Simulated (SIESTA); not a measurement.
Worked example: self-consistent single point of CdIn3 (P6_3/mmc, 8 atoms in the cell) in SIESTA.

Method of the run: GGA PBEsol, numerical atomic orbitals DZP, PseudoDojo PBEsol standard norm-conserving potentials (rewritten from UPF to PSML) run with SIESTA 5.4.2.

The change in words: lattice scaled by 0.98. Reference geometry:
```yaml
crystal:
  lattice:
    - [6.53558, 0.00000, 0.00000]
    - [-3.26779, 5.65998, 0.00000]
    - [0.00000, 0.00000, 5.54681]
  atoms:
    - { symbol: Cd, position: [0.66667, 0.33333, 0.25000] }
    - { symbol: Cd, position: [0.33333, 0.66667, 0.75000] }
    - { symbol: In, position: [0.33395, 0.16698, 0.75000] }
    - { symbol: In, position: [0.66605, 0.83303, 0.25000] }
    - { symbol: In, position: [0.16698, 0.33395, 0.25000] }
    - { symbol: In, position: [0.83303, 0.66605, 0.75000] }
    - { symbol: In, position: [0.83303, 0.16698, 0.75000] }
    - { symbol: In, position: [0.16698, 0.83303, 0.25000] }
```

Reference input (self-consistent single point, DFT, GGA PBEsol, numerical atomic orbitals DZP, PseudoDojo PBEsol standard norm-conserving potentials (rewritten from UPF to PSML)): XC.functional = GGA; XC.authors = PBEsol; potentials = PseudoDojo PBEsol standard; PAO.BasisSize = DZP; PAO.EnergyShift = 0.005 Ry; MeshCutoff = 300 Ry; kgrid.MonkhorstPack = 3 3 4; OccupationFunction = FD; ElectronicTemperature = 0.136 eV; MaxSCFIterations = 150; SCF.Mixer.Method = Pulay; SCF.Mixer.Weight = 0.25. This run's input differs from it in these lines:

```diff
@@ -10,7 +10,7 @@
 %endblock ChemicalSpeciesLabel
-LatticeConstant              6.535580 Ang
+LatticeConstant              6.404868 Ang
 %block LatticeVectors
      1.000000000    0.000000000    0.000000000
-    -0.500000000    0.866025357    0.000000000
-     0.000000000    0.000000000    0.848709678
+    -0.500000000    0.866025342    0.000000000
+     0.000000000    0.000000000    0.848709763
 %endblock LatticeVectors
@@ -18,10 +18,10 @@
 %block AtomicCoordinatesAndAtomicSpecies
-     6.175234308    3.565265865    2.620487941  1
-    -0.000006175    7.130542426    7.861463824  1
-     3.093326152    1.785932589    7.861463824  2
-     3.081901980    8.909875702    2.620487941  2
-    -0.000000000    3.571865179    2.620487941  2
-     6.175228133    7.123943112    7.861463824  2
-     9.257130113    1.785932589    7.861463824  2
-    -3.081901980    8.909875702    2.620487941  2
+     6.051729244    3.493960271    2.568078277  1
+    -0.000006052    6.987931023    7.704234831  1
+     3.031459440    1.750213799    7.704234831  2
+     3.020263752    8.731677495    2.568078277  2
+     0.000000000    3.500427598    2.568078277  2
+     6.051723192    6.981463696    7.704234831  2
+     9.071986944    1.750213799    7.704234831  2
+    -3.020263752    8.731677495    2.568078277  2
 %endblock AtomicCoordinatesAndAtomicSpecies
```

Output, abridged:

```
        iscf     Eharris(eV)        E_KS(eV)     FreeEng(eV)     dDmax    Ef(eV) dHmax(eV)
   scf:    1   -20321.232278   -20349.997072   -20350.246011  0.873498 -3.566622 11.405821
   scf:    2   -20357.299872   -20354.458080   -20354.707977  0.291661 -3.670710  3.199964
   scf:    3   -20355.368867   -20354.993206   -20355.242918  0.133321 -3.745139  0.787898
   scf:    4   -20355.124645   -20355.071329   -20355.320903  0.081626 -3.797053  0.204039
   scf:    5   -20355.079868   -20355.076919   -20355.326389  0.026157 -3.813471  0.050881
   [... 4 lines left out ...]
   scf:   10   -20355.077201   -20355.077201   -20355.326579  0.000303 -3.818913  0.000584
   scf:   11   -20355.077201   -20355.077201   -20355.326579  0.000031 -3.818903  0.000089
   scf:   12   -20355.077201   -20355.077201   -20355.326579  0.000013 -3.818906  0.000000
   scf:   13   -20355.077201   -20355.077201   -20355.326579  0.000000 -3.818906  0.000000
SCF Convergence by DM+H criterion
max |DM_out - DM_in|         :     0.0000000415
max |H_out - H_in|      (eV) :     0.0000000873
SCF cycle converged after 13 iterations

Using DM_out to compute the final energy and forces

siesta: E_KS(eV) =           -20355.0772

siesta: E_KS - E_eggbox =    -20355.0772

siesta: Atomic forces (eV/Ang):
     1    0.000001   -0.000000    0.000000
     2   -0.000001    0.000000    0.000000
     3    0.075542    0.043627    0.000000
     4   -0.075542   -0.043627    0.000000
     5    0.000011    0.087235    0.000000
     6   -0.000011   -0.087235   -0.000000
     7   -0.075566    0.043629    0.000000
     8    0.075566   -0.043629    0.000000
   Tot    0.000000   -0.000000    0.000001
   Max    0.087235
   Res    0.043621    sqrt( Sum f_i^2 / 3N )
   Max    0.087235    constrained

   [... lines left out ...]
siesta: FreeEng =    -20355.326579
   [... lines left out ...]
siesta:    -0.016077    0.000134    0.000000
siesta:     0.000134   -0.015922   -0.000000
siesta:    -0.000000   -0.000000   -0.001439

siesta: Cell volume =        193.116930 Ang**3

siesta: Pressure (static):
siesta:                Solid            Molecule  Units
siesta:           0.00012139          0.00013956  Ry/Bohr**3
siesta:           0.01114595          0.01281365  eV/Ang**3
siesta:          17.85778387         20.52972703  kBar
```

The run converged in 13 iterations. Against the reference run the free energy rises by 1.5 meV/atom, the pressure goes from -1.26 to 1.79 GPa and the largest force goes from 0.082 to 0.087 eV/Å.

The starting cell comes from a database of computed structures (which also holds hypothetical and non-ambient phases and stackings), without a prior relaxation at this level. For this run, on top of that: lattice scaled by 0.98. Values carry the incompleteness of an atom-centred basis. The 3 × 3 × 4 k-mesh is coarse for a metal and wasn't tested for convergence, so the small energy difference, even its sign, could change on a denser mesh.

Cost on one core of a shared machine: roughly 70 s.
